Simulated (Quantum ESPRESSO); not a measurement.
# A self-consistent single point of Ge2Sb2Te5 (Cm, 9 atoms in the cell) with Quantum ESPRESSO

Method: LDA (PZ), PSlibrary PAW (LDA) pseudopotentials (plane waves; Quantum ESPRESSO 7.5).

Input as run:

```fortran
&control
  calculation = 'scf'
  prefix = 'Ge2Sb2Te5'
  outdir = './out'
  pseudo_dir = './'
  tprnfor = .true.
  tstress = .true.
/
&system
  ibrav = 0
  nat = 9
  ntyp = 3
  ecutwfc = 40
  ecutrho = 240
  occupations = 'smearing'
  smearing = 'cold'
  degauss = 0.0073499
/
&electrons
  conv_thr = 1.0d-10
  mixing_beta = 0.7
/
ATOMIC_SPECIES
Ge    72.6300  Ge.pz-n-kjpaw_psl.1.0.0.UPF
Sb   121.7600  Sb.pz-n-kjpaw_psl.1.0.0.UPF
Te   127.6000  Te.pz-n-kjpaw_psl.1.0.0.UPF
CELL_PARAMETERS angstrom
   6.839135000    -3.066005000     0.000000000
   6.839135000     3.066005000     0.000000000
  -6.830974000     0.000000000     6.847614000
ATOMIC_POSITIONS alat
Ge    0.897583588    0.000000000    0.010086490
Ge    0.347638923    0.000000000    0.171607379
Sb   -0.176214699    0.000000000    0.381304050
Sb    1.109829570    0.000000000    0.537096470
Te    0.185705198    0.000000000    0.545547560
Te   -0.361161762    0.000000000    0.739858679
Te    0.009314513    0.000000000    0.005883786
Te    1.272667508    0.000000000    0.179172247
Te    0.733130951    0.000000000    0.353054568
K_POINTS automatic
5 5 4  0 0 0
```

Log, with long lists cut:

```
     file Sb.pz-n-kjpaw_psl.1.0.0.UPF: wavefunction(s)  5S renormalized
     file Te.pz-n-kjpaw_psl.1.0.0.UPF: wavefunction(s)  5S 5P renormalized
     Message from routine setup:
     using ibrav=0 with symmetry is DISCOURAGED, use correct ibrav instead
     G-vector sticks info
     --------------------
     sticks:   dense  smooth     PW     G-vecs:    dense   smooth      PW
     Sum        2855    1907    561               121655    66277   10389

     bravais-lattice index     =            0
     lattice parameter (alat)  =      14.1634  a.u.
     unit-cell volume          =    1937.9381 (a.u.)^3
     number of atoms/cell      =            9
     number of atomic types    =            3
     number of electrons       =        48.00
     number of Kohn-Sham states=           29
     kinetic-energy cutoff     =      40.0000  Ry
     charge density cutoff     =     240.0000  Ry
     scf convergence threshold =      1.0E-10
     mixing beta               =       0.7000
     number of iterations used =            8  plain     mixing
     Exchange-correlation= SLA  PZ   NOGX NOGC
                           (   1   1   0   0   0   0   0)

     crystal axes: (cart. coord. in units of alat)
               a(1) = (   0.912500  -0.409077   0.000000 )
               a(2) = (   0.912500   0.409077   0.000000 )
               a(3) = (  -0.911411   0.000000   0.913631 )

     reciprocal axes: (cart. coord. in units 2 pi/alat)
               b(1) = (  0.547945 -1.222265  0.546614 )
               b(2) = (  0.547945  1.222265  0.546614 )
               b(3) = ( -0.000000  0.000000  1.094533 )

     ./Ge.pz-n-kjpaw_psl.1.0.0.UPF
     Pseudo is Projector augmented-wave + core cor, Zval =  4.0
     Shape of augmentation charge: PSQ
     Using radial grid of 1207 points,  4 beta functions with:
     Q(r) pseudized with 0 coefficients

     ./Sb.pz-n-kjpaw_psl.1.0.0.UPF
     Pseudo is Projector augmented-wave + core cor, Zval =  5.0
     Shape of augmentation charge: PSQ
     Using radial grid of 1243 points,  6 beta functions with:
     Q(r) pseudized with 0 coefficients

     ./Te.pz-n-kjpaw_psl.1.0.0.UPF
     Pseudo is Projector augmented-wave + core cor, Zval =  6.0
     Shape of augmentation charge: PSQ
     Using radial grid of 1245 points,  6 beta functions with:
     Q(r) pseudized with 0 coefficients

     atomic species   valence    mass     pseudopotential
     Ge                4.00    72.63000     Ge( 1.00)
     Sb                5.00   121.76000     Sb( 1.00)
     Te                6.00   127.60000     Te( 1.00)

      2 Sym. Ops. (no inversion) found

   Cartesian axes

     site n.     atom                  positions (alat units)
         1        Ge     tau(   1) = (   0.8975836   0.0000000   0.0100865  )
         2        Ge     tau(   2) = (   0.3476389   0.0000000   0.1716074  )
         3        Sb     tau(   3) = (  -0.1762147   0.0000000   0.3813041  )
         4        Sb     tau(   4) = (   1.1098296   0.0000000   0.5370965  )
         5        Te     tau(   5) = (   0.1857052   0.0000000   0.5455476  )
         6        Te     tau(   6) = (  -0.3611618   0.0000000   0.7398587  )
         7        Te     tau(   7) = (   0.0093145   0.0000000   0.0058838  )
         8        Te     tau(   8) = (   1.2726675   0.0000000   0.1791722  )
         9        Te     tau(   9) = (   0.7331310   0.0000000   0.3530546  )

     number of k points=    33  Marzari-Vanderbilt smearing, width (Ry)=  0.0073
                       cart. coord. in units 2pi/alat
        k(    1) = (   0.0000000   0.0000000   0.0000000), wk =   0.0200000
        k(    2) = (   0.0000000   0.0000000   0.2736333), wk =   0.0400000
        k(    3) = (   0.0000000   0.0000000  -0.5472667), wk =   0.0200000
   [... 30 lines left out ...]

     Dense  grid:   121655 G-vectors     FFT dimensions: (  72,  72,  96)

     Smooth grid:    66277 G-vectors     FFT dimensions: (  60,  60,  75)

     Initial potential from superposition of free atoms

     starting charge      47.9968, renormalised to      48.0000

     Self-consistent Calculation

     iteration #  1     ecut=    40.00 Ry     beta= 0.70
     Davidson diagonalization with overlap
     ethr =  1.00E-02,  avg # of iterations =  2.0

     Threshold (ethr) on eigenvalues was too large:
     Diagonalizing with lowered threshold

     Davidson diagonalization with overlap
     ethr =  2.92E-04,  avg # of iterations =  3.8

     WARNING: integrated charge=    48.00005487, expected=    48.00000000

     total energy              =   -2745.86683778 Ry
     estimated scf accuracy    <       0.12681937 Ry

     iteration #  2     ecut=    40.00 Ry     beta= 0.70
     Davidson diagonalization with overlap
     ethr =  2.64E-04,  avg # of iterations =  3.2

     WARNING: integrated charge=    48.00004036, expected=    48.00000000

     total energy              =   -2745.86245125 Ry
     estimated scf accuracy    <       0.31351235 Ry

     iteration #  3     ecut=    40.00 Ry     beta= 0.70
     Davidson diagonalization with overlap
     ethr =  2.64E-04,  avg # of iterations =  2.0

     WARNING: integrated charge=    48.00335953, expected=    48.00000000

     total energy              =   -2745.92081326 Ry
     estimated scf accuracy    <       0.01248063 Ry

   [... 10 blocks of this kind left out ...]

     iteration # 14     ecut=    40.00 Ry     beta= 0.70
     Davidson diagonalization with overlap
     ethr =  7.03E-12,  avg # of iterations =  5.8

     total energy              =   -2745.92845155 Ry
     estimated scf accuracy    <          1.8E-10 Ry

     iteration # 15     ecut=    40.00 Ry     beta= 0.70
     Davidson diagonalization with overlap
     ethr =  3.75E-13,  avg # of iterations =  5.4

     End of self-consistent calculation

          k = 0.0000 0.0000 0.0000 (  8267 PWs)   bands (ev):

    -7.7651  -6.0089  -5.8712  -5.7229  -5.5093  -4.1617  -3.6145  -2.9613
    -0.9776   0.2456   0.6611   0.6942   0.7411   1.1278   1.3926   1.4782
     2.3413   3.2983   3.5166   3.5477   4.1513   4.4807   4.5210   4.5326
     5.9462   6.2492   7.3467   7.3897   8.3775

          k = 0.0000 0.0000 0.2736 (  8300 PWs)   bands (ev):

    -7.6349  -6.3754  -5.9123  -5.6989  -5.5011  -4.0749  -3.3110  -2.7724
    -1.2542   0.0911   0.1405   0.6099   0.6584   1.4111   1.9918   2.3156
     2.4232   2.8077   3.2386   3.4368   3.9486   4.3556   4.4488   4.6328
     6.0904   6.7324   7.1388   7.1864   7.9237

   [... 31 blocks of this kind left out ...]

     the Fermi energy is     4.9380 ev

!    total energy              =   -2745.92845155 Ry
     estimated scf accuracy    <          7.6E-11 Ry
     smearing contrib. (-TS)   =       0.00035224 Ry
     internal energy E=F+TS    =   -2745.92880380 Ry

     The total energy is F=E-TS. E is the sum of the following terms:
     one-electron contribution =      30.27348757 Ry
     hartree contribution      =       9.25373697 Ry
     xc contribution           =    -120.53029703 Ry
     ewald contribution        =    -120.02743884 Ry
     one-center paw contrib.   =   -2544.89829247 Ry

     convergence has been achieved in  15 iterations

     Forces acting on atoms (cartesian axes, Ry/au):

     atom    1 type  1   force =    -0.00042043    0.00000000    0.00532372
     atom    2 type  1   force =    -0.00863023    0.00000000   -0.00231243
     atom    3 type  2   force =    -0.00043399    0.00000000    0.00276134
     atom    4 type  2   force =     0.00262635    0.00000000   -0.00607931
     atom    5 type  3   force =    -0.00182650    0.00000000   -0.00402750
     atom    6 type  3   force =     0.00196458    0.00000000   -0.00304898
     atom    7 type  3   force =     0.00497479    0.00000000    0.00409978
     atom    8 type  3   force =    -0.00288836    0.00000000    0.00516352
     atom    9 type  3   force =     0.00463380    0.00000000   -0.00188014

     Total force =     0.017155     Total SCF correction =     0.000007

          total   stress  (Ry/bohr**3)                   (kbar)     P=      -35.79
  -0.00023074   0.00000000  -0.00000808          -33.94        0.00       -1.19
   0.00000000  -0.00026107   0.00000000            0.00      -38.40        0.00
  -0.00000808   0.00000000  -0.00023802           -1.19        0.00      -35.01

   JOB DONE.
```

The run converged in 15 iterations.

The starting cell comes from a database of computed structures (which also holds hypothetical and non-ambient phases and stackings), without a prior relaxation at this level. With a pressure of about -4 GPa the cell is away from its equilibrium volume at this level. The off-diagonal (shear) stress in the log should not be relied on, since shear stresses from PAW runs like this one have a known fault. The run gives no clean gap (levels at the Fermi energy touch, overlap or are partly filled at this smearing), which alone does not show that the compound is a metal.

Cost on one core of a shared machine: roughly 4 min.
